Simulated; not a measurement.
## Response to strain and stress in Pt

The parent structure is Pt in the fcc (Cu type) structure (space group Fm-3m, No. 225; relaxed with 0.1 eV smearing).

```yaml
crystal:
  lattice:
    - [0.00000, 1.98594, 1.98594]
    - [1.98594, 0.00000, 1.98594]
    - [1.98594, 1.98594, 0.00000]
  atoms:
    - { symbol: Pt, position: [0.00000, 0.00000, 0.00000] }
```

Cartesian axes are those of the cell as printed.

Strains are applied to the cell and any free atomic positions relax; under biaxial strain the out-of-plane vector relaxes too; under stress the whole cell relaxes.

Computed with PBE (plane waves to 420 eV, PAW, scalar-relativistic without spin-orbit coupling), earlier PAW set.

Candidates:
(a) uniaxial stress, 0.5 GPa tension along x
(b) biaxial strain −2.26 %, plane normal [110], relaxed out of plane
(c) biaxial strain −1.74 %, plane normal [001], relaxed out of plane

Notes on the quantities. energy relative to the base: free energy F.

### Question
Order them by energy relative to the base, lowest first.

### Answer
(a) uniaxial stress, 0.5 GPa tension along x (+0.1 meV/atom), (c) biaxial strain −1.74 %, plane normal [001], relaxed out of plane (+7.3 meV/atom), (b) biaxial strain −2.26 %, plane normal [110], relaxed out of plane (+12 meV/atom)

Beyond what the load breaks, stability against distortions was not tested. The final runs are not spin-polarised.

The program is a code for electronic structure.
